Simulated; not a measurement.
**Effective masses and thermopower of Si under load (diamond structure, lowered to space group Imma by the load)**

Data:

```xyz
2
Lattice="0.0085 2.7297 2.7167 2.7297 0.0085 2.7167 2.7382 2.7382 0.0000" Properties=species:S:1:pos:R:3 pbc="T T T"
Si     1.3691     1.3691     1.3562
Si     0.0000     0.0000     0.0021
```

Calculation: r2SCAN with spin-orbit coupling, rigid bands (plane waves, PAW). Condition of this run: uniaxial stress along [110] of -1 GPa (compression positive) (the target of the relaxation). How the cell was made: cell and atoms relaxed with r2SCAN, then loaded as said.

| Item | Value |
|---|---|
| band gap | 0.71 eV |
| electron conductivity mass (300 K, dilute) | 0.23 (x), 0.23 (y), 0.54 (z) mₑ from the diagonal terms; not isotropic in the xy plane: lighter along [110], heavier along [1-10] |
| hole conductivity mass (300 K, dilute) | 0.34 mₑ from the diagonal terms along x, y and z; not isotropic: heavier along [110], lighter along [1-10] |
| effective density of states N_c (300 K) | 1.4e19 cm⁻³ |
| effective density of states N_v (300 K) | 1.2e19 cm⁻³ |
| density-of-states mass, electrons | 0.67 mₑ |
| density-of-states mass, holes | 0.63 mₑ |
| Seebeck coefficient, n-type 1e19 cm⁻³, 300 K (mean of x, y and z) | -294 μV/K |
| Seebeck coefficient, p-type 1e19 cm⁻³, 300 K | 299 μV/K |
| best p-type power factor at 300 K for τ = 10 fs (best of x, y and z; densities from 1e16 to 1e21 cm⁻³ tried, whether or not they can be reached) | 15.0 μW/(cm·K²) at 1e20 cm⁻³ |

Rigid bands; masses and Seebeck coefficients take one relaxation time τ for all states and one kind of carrier; polarons and phonon drag are left out.
